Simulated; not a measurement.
Take Mg2Sn (space group Fm-3m, No. 225; a = 6.8176 Å; relaxed with 0.1 eV smearing) as the base. Axes: x, y, z lie along the cube axes.

All numbers come from an electronic-structure code, PBE, PAW, cutoff 420 eV, scalar-relativistic without spin-orbit coupling.

Now apply this change: the cell is stretched by 3.00 % along z with no lateral relaxation, atoms relaxed at fixed cell.

Predict the stress tensor and what it implies for the stiffness.

Stress of the strained cell less that of the base (GPa, compression positive):
```
   -0.7     0.0     0.0
    0.0    -0.7     0.0
    0.0     0.0    -2.0
```

Then −Δσ_ii/ε with ε = 0.0300 gives secant stiffness values (nonlinear terms included at this strain): C33 ≈ 65 GPa, C13 ≈ 23 GPa and C23 ≈ 23 GPa.

As a check, the harmonic strain energy −½ V₀ Δσ:ε is 4.9 meV/atom; the computed energy rise is 5.0 meV/atom.

Whether these cells are dynamically stable was not tested.
